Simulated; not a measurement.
# A computed series for ZnS: response to strain

Consider ZnS in the zinc blende structure (space group F-43m, No. 216; a = 5.443 Å). Axes: x, y, z lie along the cube axes.

Strains are applied to the cell and any free atomic positions relax; under biaxial strain the out-of-plane vector relaxes too.

The values are results of PBE (PAW, without spin-orbit coupling), not measurements.

Notes on the quantities. pressure: mean of the normal stresses, compression positive; energy relative to the base: free energy F.

| variant | pressure | volume per atom | energy relative to the base | electron mass |
|---|---|---|---|---|
| base | 0.01 GPa | 20.16 Å³ | 0 meV/atom | 0.17 mₑ (at Γ) |
| biaxial strain −2.50 %, plane normal [111], relaxed out of plane | 2.63 GPa | 19.46 Å³ | +12 meV/atom | 0.15 mₑ out of plane, 0.19 mₑ in plane (at Γ) |
| biaxial strain −1.67 %, plane normal [111], relaxed out of plane | 1.72 GPa | 19.69 Å³ | +5.3 meV/atom | 0.16 mₑ out of plane, 0.18 mₑ in plane (at Γ) |
| biaxial strain −0.83 %, plane normal [111], relaxed out of plane | 0.83 GPa | 19.93 Å³ | +1.3 meV/atom | 0.16 mₑ out of plane, 0.17 mₑ in plane (at Γ) |
| biaxial strain +0.42 %, plane normal [111], relaxed out of plane | -0.40 GPa | 20.28 Å³ | +0.3 meV/atom | 0.17 mₑ (at Γ) |
| biaxial strain +0.83 %, plane normal [111], relaxed out of plane | -0.79 GPa | 20.40 Å³ | +1.2 meV/atom | – |
| biaxial strain +1.25 %, plane normal [111], relaxed out of plane | -1.17 GPa | 20.52 Å³ | +2.8 meV/atom | 0.17 mₑ out of plane, 0.16 mₑ in plane (at Γ) |
| biaxial strain +1.67 %, plane normal [111], relaxed out of plane | -1.55 GPa | … | +5.0 meV/atom | 0.17 mₑ out of plane, 0.16 mₑ in plane (at Γ) |
| biaxial strain +2.08 %, plane normal [111], relaxed out of plane | -1.90 GPa | … | +7.7 meV/atom | 0.17 mₑ out of plane, 0.16 mₑ in plane (at Γ) |
| biaxial strain +2.50 %, plane normal [111], relaxed out of plane | -2.25 GPa | 20.88 Å³ | +11 meV/atom | 0.17 mₑ out of plane, 0.15 mₑ in plane (at Γ) |

Problem. Fill in the withheld entries from the trend.

Solution. 
- biaxial strain +1.67 %, plane normal [111], relaxed out of plane, volume per atom: 20.64 Å³
- biaxial strain +2.08 %, plane normal [111], relaxed out of plane, volume per atom: 20.76 Å³

The levels and masses belong to the bands next to the band gap. Effective masses come from finite differences of ±0.01 Å⁻¹. No phonon test of stability was made.
